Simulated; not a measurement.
InP (F-43m) under uniaxial stress zz (compression positive): electron conductivity mass by PBEsol with spin-orbit coupling, rigid bands (plane waves, PAW). The load is along [001] of the conventional cubic cell. The unloaded primitive cell:

```cif
data_InP
_chemical_formula_sum 'In1 P1'
_space_group_name_H-M_alt 'P 1'
_space_group_IT_number 1
_cell_length_a 4.15659
_cell_length_b 4.15659
_cell_length_c 4.15659
_cell_angle_alpha 60.000
_cell_angle_beta 60.000
_cell_angle_gamma 60.000
loop_
_space_group_symop_operation_xyz
  'x, y, z'
loop_
_atom_site_label
_atom_site_type_symbol
_atom_site_fract_x
_atom_site_fract_y
_atom_site_fract_z
_atom_site_occupancy
In1 In 0.00000 0.00000 0.00000 1
P1 P 0.25000 0.25000 0.25000 1
```

```
uniaxial stress zz (compression positive) (GPa)  volume per atom (Å³)  electron conductivity mass (mₑ)
-----------------------------------------------  --------------------  -------------------------------
-2                                                              25.63                           0.0511
-1                                                              25.51                                ?
0                                                               25.39                           0.0565
1                                                               25.26                           0.0581
2                                                               25.11                           0.0588
```

Task: Fit a straight line to ln(electron conductivity mass) against the load over the rows given, and predict the row at -1 GPa.

Result: The means are x̄ = 0.250 GPa and ȳ = -2.8817; Σ(x − x̄)(y − ȳ) = 0.3168 and Σ(x − x̄)² = 8.750, so the slope is 3.62 % per GPa, and the rows given lie within 1.7 % of the line. At -1 GPa the line gives 0.0536 mₑ; the calculation gives 0.0542 mₑ, 1.2 % from it.

Masses are for dilute carriers at 300 K, harmonic means over directions unless an axis is named. Stresses and pressures are the targets of the relaxation. The structure type is held at every load. Geometry: cell and atoms relaxed with PBEsol.
